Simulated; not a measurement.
Step 7 of the relaxation of Ga interstitial in crystalline InGaZnO4 (ordered Ga and Zn layers), charge +3: positions (Å) and forces (eV/Å). Level of theory: PBE, PAW (plane waves to 420 eV). Γ-point k-points, no spin polarisation. The relaxation began from host sites, with small random moves. Other starts of this defect can end lower.

```
190
Lattice="-5.0340 8.7191 0.0000 10.0680 0.0000 0.0000 0.0000 0.0000 -26.1112" Properties=species:S:1:pos:R:3:forces:R:3 pbc="T T T"
In    -0.0073     0.0359     0.0300   -0.0157   -0.0019    0.0309
In     1.6782     0.9591   -17.5367    0.0013   -0.0168    0.0134
In    -0.0751     1.8932    -8.9229   -0.1394    0.1981   -0.2650
Ga    -0.0028    -0.0047   -20.5580    0.0025    0.0051    0.0133
Ga     1.6794     0.9299   -11.8928   -0.0013   -0.0660    0.0164
Ga    -0.0228     1.9996    -3.0658   -0.0230   -0.0365   -0.0470
Zn    -0.3082     0.0754    -5.4051    0.0880   -0.1789   -0.0715
Zn     1.6785     0.9773   -23.0593   -0.0012    0.0055   -0.0144
Zn    -0.0037     1.8998   -14.4797    0.0351   -0.0350    0.0009
O     -0.0098     0.0136    -3.2358    0.0537   -0.0069   -0.0082
O      0.0574     0.0471    -7.6799   -0.0170   -0.2183   -0.0316
O     -0.0022    -0.0093   -18.5878    0.0026   -0.0046    0.0000
O     -0.0032     0.0000   -22.5520   -0.0001   -0.0001   -0.0107
O      1.6825     0.9231    -9.8949   -0.0137    0.1472    0.0817
O      1.6779     0.8983   -13.8122   -0.0012    0.0424   -0.0406
O      1.6785     0.9680   -20.5862   -0.0002   -0.0063   -0.0096
O      1.6784     1.0178   -25.0794    0.0005   -0.0095    0.0073
O     -0.0056     1.9518    -1.1514    0.0101    0.0022   -0.0015
O     -0.0213     1.9891    -5.1256   -0.0694    0.0688    0.0646
O     -0.0115     1.8988   -11.7789    0.0147    0.0162    0.0213
O      0.0090     1.9168   -16.4326   -0.0115    0.0076   -0.0150
In     3.3645     0.0361     0.0311    0.0106   -0.0017    0.0294
In     5.0343     0.9562   -17.5202   -0.0042   -0.0037    0.0188
In     3.4309     1.8908    -8.9116    0.1762    0.2468   -0.3112
Ga     3.3596    -0.0048   -20.5581   -0.0047    0.0044    0.0178
Ga     5.0479     0.9287   -11.8979    0.0124   -0.0062   -0.0032
Ga     3.3804     2.0013    -3.0654    0.0278   -0.0390   -0.0511
Zn     3.6705     0.0848    -5.4134   -0.0519   -0.2203   -0.0673
Zn     5.0396     0.9753   -23.0788    0.0025   -0.0085   -0.0070
Zn     3.3601     1.9007   -14.4780   -0.0265   -0.0471    0.0001
O      3.3705     0.0148    -3.2383   -0.0830   -0.0057   -0.0026
O      3.3032     0.0575    -7.6648    0.0498   -0.2531   -0.0486
O      3.3581    -0.0092   -18.5872    0.0005   -0.0081   -0.0027
O      3.3596    -0.0011   -22.5522    0.0042    0.0039   -0.0120
O      5.0664     0.8815    -9.8621   -0.0060    0.0352   -0.0289
O      5.0319     0.9486   -13.8520    0.0058   -0.0037   -0.0007
O      5.0367     0.9659   -20.5778   -0.0027   -0.0037   -0.0094
O      5.0441     1.0030   -25.0981    0.0067    0.0290    0.0007
O      3.3616     1.9526    -1.1520   -0.0102    0.0019    0.0050
O      3.3808     1.9944    -5.1213    0.0752    0.0834    0.0602
O      3.3698     1.8991   -11.7838   -0.0192    0.0137    0.0272
O      3.3483     1.9161   -16.4315    0.0052    0.0054   -0.0116
In     6.7123     0.0270    -0.0292   -0.0024    0.0083   -0.0134
In     8.3901     0.9565   -17.5203    0.0028   -0.0042    0.0219
In     6.7127     1.9148    -8.7958   -0.0057   -0.0427   -0.0257
Ga     6.7124    -0.0068   -20.5555   -0.0008    0.0025    0.0177
Ga     8.3773     0.9283   -11.8999   -0.0091   -0.0034   -0.0032
Ga     6.7130     1.9677    -3.1127   -0.0001    0.0075    0.0241
Zn     6.7150     0.0159    -5.7338   -0.0030    0.0162    0.1171
Zn     8.3844     0.9740   -23.0793   -0.0029   -0.0013   -0.0047
Zn     6.7129     1.9163   -14.4726   -0.0061   -0.0131    0.0113
O      6.7115     0.0282    -3.1008    0.0111   -0.0026   -0.0443
O      6.7139    -0.0490    -7.7092   -0.0206    0.0250   -0.0343
O      6.7124    -0.0117   -18.5801   -0.0007    0.0031    0.0004
O      6.7118    -0.0048   -22.5499    0.0009    0.0048   -0.0077
O      8.3586     0.8803    -9.8653   -0.0106    0.0384   -0.0314
O      8.3937     0.9497   -13.8534   -0.0028   -0.0114    0.0068
O      8.3878     0.9662   -20.5778    0.0025   -0.0059   -0.0101
O      8.3806     1.0022   -25.0980   -0.0060    0.0281   -0.0016
O      6.7130     1.9739    -1.1577   -0.0035   -0.0399   -0.0248
O      6.7127     1.9224    -5.1306    0.0085    0.0616   -0.0394
O      6.7128     1.8968   -11.8193   -0.0021    0.0182   -0.0091
O      6.7116     1.9245   -16.4312    0.0048    0.0027   -0.0057
In    -1.6927     2.9422    -0.0547    0.0185   -0.0018    0.0186
In     0.0009     3.8636   -17.5172   -0.0038   -0.0101    0.0034
In    -1.6787     4.8072    -8.7612    0.0338    0.0100   -0.0359
Ga    -1.6778     2.9037   -20.5535   -0.0007   -0.0043    0.0230
Ga     0.0103     3.8297   -11.8861   -0.0131    0.0009   -0.0859
Ga    -1.7032     4.9134    -3.1408    0.0069   -0.0030    0.0357
Zn    -1.7201     2.9724    -5.7105   -0.0192   -0.0264    0.0561
Zn    -0.0055     3.8777   -23.0935   -0.0021    0.0020   -0.0114
Zn    -1.6780     4.7863   -14.4636   -0.0070    0.0472   -0.0236
O     -1.6874     2.9637    -3.2047   -0.0247    0.0192    0.0153
O     -1.6883     2.8841    -7.7163    0.0922   -0.0525   -0.0097
O     -1.6755     2.8959   -18.5776   -0.0025   -0.0012   -0.0044
O     -1.6779     2.9100   -22.5466   -0.0011    0.0045   -0.0123
O      0.0501     3.8424    -9.8204    0.0171   -0.1047    0.0902
O      0.0043     3.8191   -13.8456    0.0130    0.0203    0.0171
O     -0.0007     3.8714   -20.5714   -0.0010    0.0056   -0.0135
O     -0.0188     3.8981   -25.1186    0.0078   -0.0048    0.0058
O     -1.7261     4.8935    -1.1880    0.0214    0.0030   -0.0072
O     -1.7260     4.9148    -5.1591   -0.0057    0.0370   -0.0436
O     -1.6559     4.7910   -11.8367    0.0265   -0.0246    0.0526
O     -1.6782     4.8290   -16.4249    0.0048   -0.0058   -0.0040
In     1.6775     2.9359    -0.0229    0.0039   -0.0026    0.0186
In     3.3553     3.8627   -17.5144    0.0076    0.0007   -0.0059
In     1.6789     4.8605    -8.8502   -0.0124    0.3152   -0.1725
Ga     1.6785     2.9087   -20.5573   -0.0009   -0.0011    0.0121
Ga     3.3460     3.8284   -11.8854    0.0178    0.0041   -0.0827
Ga     1.6767     4.8693    -3.0796    0.0050    0.0000    0.0601
Zn     1.6811     3.0131    -5.5198   -0.0177    0.0622    0.1562
Zn     3.3611     3.8782   -23.0939    0.0038    0.0039   -0.0068
Zn     1.6785     4.7977   -14.4672   -0.0008   -0.0090   -0.0557
O      1.6776     2.9262    -3.1934    0.0006    0.0197   -0.0595
O      1.6755     2.3398    -7.4971   -0.0012    1.9261   -0.4871
O      1.6789     2.8976   -18.5844   -0.0023    0.0056   -0.0037
O      1.6779     2.9205   -22.5540    0.0002    0.0026   -0.0045
O      3.3045     3.8406    -9.8170   -0.0030   -0.1313    0.0792
O      3.3523     3.8193   -13.8460   -0.0168    0.0267    0.0149
O      3.3569     3.8721   -20.5734   -0.0006    0.0010   -0.0081
O      3.3748     3.8979   -25.1188   -0.0109   -0.0058    0.0023
O      1.6771     4.8572    -1.1402    0.0019   -0.0024   -0.0087
O      1.6762     4.8868    -5.1115    0.0030    0.0251   -0.0432
O      1.6789     4.7976   -11.8496   -0.0036    0.0102    0.1061
O      1.6780     4.8246   -16.4312    0.0009    0.0092    0.0157
In     5.0484     2.9426    -0.0556   -0.0054   -0.0031    0.0216
In     6.7119     3.8635   -17.5183    0.0023   -0.0033    0.0044
In     5.0347     4.8051    -8.7606   -0.0420    0.0330   -0.0401
Ga     5.0337     2.9037   -20.5527   -0.0009   -0.0024    0.0174
Ga     6.7125     3.8337   -11.8589   -0.0003    0.0079   -0.0539
Ga     5.0598     4.9133    -3.1384   -0.0092    0.0030    0.0157
Zn     5.0812     2.9740    -5.7098    0.0134   -0.0136    0.0661
Zn     6.7116     3.8731   -23.0900    0.0012    0.0040    0.0167
Zn     5.0355     4.7843   -14.4635    0.0062    0.0479   -0.0246
O      5.0465     2.9651    -3.2015    0.0244    0.0159    0.0142
O      5.0457     2.8864    -7.7136   -0.0847   -0.0666   -0.0127
O      5.0305     2.8958   -18.5776    0.0068   -0.0023   -0.0032
O      5.0334     2.9101   -22.5465    0.0033    0.0059   -0.0102
O      6.7119     3.8566    -9.8675    0.0036    0.0273    0.0684
O      6.7131     3.8404   -13.8244    0.0008    0.0219    0.0172
O      6.7118     3.8684   -20.5671    0.0018    0.0056   -0.0160
O      6.7127     3.8976   -25.0996   -0.0058    0.0118   -0.0229
O      5.0835     4.8946    -1.1859   -0.0260    0.0027   -0.0080
O      5.0824     4.9164    -5.1586   -0.0050    0.0348   -0.0385
O      5.0120     4.7883   -11.8374   -0.0252   -0.0222    0.0503
O      5.0356     4.8281   -16.4247   -0.0094    0.0010   -0.0033
In    -3.3551     5.8390    -0.0158   -0.0067    0.0034    0.0646
In    -1.6745     6.7675   -17.5237   -0.0025    0.0035    0.0128
In    -3.3631     7.6044    -9.2317    0.0410   -0.0780    0.1874
Ga    -3.3555     5.8057   -20.5541   -0.0035    0.0028    0.0235
Ga    -1.6367     6.7175   -11.9265   -0.0347    0.0096    0.0441
Ga    -3.3538     7.8560    -2.9714    0.0091   -0.0155    0.1472
Zn    -3.3562     5.9797    -5.7749    0.0010   -0.1263    0.0401
Zn    -1.6756     6.7756   -23.0768   -0.0044    0.0064    0.0035
Zn    -3.3565     7.7024   -14.5105    0.0062    0.0039    0.0405
O     -3.3560     5.9989    -3.3001    0.0059   -0.0131   -0.0542
O     -3.3554     5.8789    -7.7912   -0.0107    0.0286    0.0237
O     -3.3555     5.8019   -18.5804   -0.0011   -0.0027   -0.0071
O     -3.3554     5.8094   -22.5443    0.0039   -0.0047   -0.0193
O     -1.5527     6.7162    -9.8841   -0.0919   -0.0600   -0.0951
O     -1.6986     6.7500   -13.8557    0.0330   -0.0363   -0.0142
O     -1.6763     6.7758   -20.5749    0.0018    0.0000   -0.0199
O     -1.6785     6.7973   -25.0926    0.0024    0.0045    0.0027
O     -3.3545     7.8291    -1.0906   -0.0004   -0.0209    0.0092
O     -3.3524     8.0807    -5.4158   -0.0281    0.0562   -0.2619
O     -3.3569     7.6526   -11.6818    0.0026    0.0665   -0.0596
O     -3.3566     7.7394   -16.4496    0.0041    0.0019   -0.0303
In    -0.0094     5.8317    -0.0411   -0.0052   -0.0115    0.0099
In     1.6788     6.7697   -17.5128   -0.0010   -0.0040    0.0059
In     0.0426     7.6896    -8.8135   -0.1034    0.1500    0.1248
Ga     0.0027     5.8076   -20.5559    0.0002   -0.0005    0.0236
Ga     1.6781     6.7414   -11.9023   -0.0004    0.0255   -0.1350
Ga     0.0454     7.7322    -3.0417   -0.0146    0.0135   -0.0025
Zn    -0.0106     5.7911    -5.7086    0.0275   -0.0167    0.0455
Zn     1.6779     6.7800   -23.0995    0.0071    0.0051    0.0031
Zn     0.0109     7.7222   -14.4663   -0.0516    0.0018   -0.0135
O      0.0016     5.8131    -3.1460   -0.0158    0.0170   -0.0156
O      0.0359     5.7708    -7.7012    0.0116   -0.0562   -0.0321
O      0.0016     5.8027   -18.5790    0.0009   -0.0002   -0.0065
O      0.0040     5.8108   -22.5501   -0.0002    0.0010   -0.0110
O      1.6781     6.7456    -9.9099   -0.0117   -0.0028    0.0352
O      1.6775     6.7317   -13.8659    0.0037   -0.0075    0.0351
O      1.6787     6.7760   -20.5716   -0.0041    0.0016   -0.0129
O      1.6783     6.8011   -25.1134   -0.0024   -0.0151   -0.0149
O     -0.0214     7.7720    -1.1261   -0.0010    0.0245    0.0013
O      0.1139     7.6807    -5.0781   -0.0179    0.0980    0.0217
O      0.0109     7.7183   -11.8954   -0.0162   -0.0205    0.0429
O     -0.0036     7.7380   -16.4285    0.0066   -0.0023   -0.0028
In     3.3656     5.8317    -0.0398    0.0033   -0.0098    0.0038
In     5.0312     6.7679   -17.5245    0.0005   -0.0039    0.0182
In     3.3080     7.6917    -8.8140    0.1651    0.1033    0.1141
Ga     3.3538     5.8077   -20.5561    0.0070   -0.0001    0.0200
Ga     4.9922     6.7151   -11.9272    0.0304    0.0118    0.0402
Ga     3.3098     7.7297    -3.0415    0.0213    0.0135    0.0120
Zn     3.3627     5.7869    -5.7110   -0.0056   -0.0070    0.0715
Zn     5.0342     6.7766   -23.0763   -0.0074    0.0041    0.0004
Zn     3.3477     7.7204   -14.4650    0.0372    0.0070   -0.0184
O      3.3536     5.8094    -3.1431    0.0133    0.0313   -0.0207
O      3.3210     5.7717    -7.7000   -0.0144   -0.0556   -0.0527
O      3.3560     5.8025   -18.5785   -0.0054   -0.0055   -0.0080
O      3.3535     5.8113   -22.5510   -0.0060    0.0054   -0.0103
O      4.9047     6.7121    -9.8889    0.0425   -0.0695   -0.0758
O      5.0554     6.7484   -13.8560   -0.0317   -0.0410   -0.0150
O      5.0329     6.7755   -20.5761    0.0025    0.0037   -0.0149
O      5.0342     6.7986   -25.0928    0.0098   -0.0006    0.0001
O      3.3765     7.7721    -1.1273    0.0101    0.0209    0.0102
O      3.2467     7.6781    -5.0733   -0.0166    0.0787    0.0003
O      3.3452     7.7181   -11.8999    0.0131   -0.0217    0.0462
O      3.3604     7.7386   -16.4277   -0.0060   -0.0041   -0.0022
Ga     1.6753     0.6626    -6.8809   -0.0241   -2.1969    0.8076
```

The cell's energy here lies 0.25 eV above the relaxed end, reached after 13 steps.
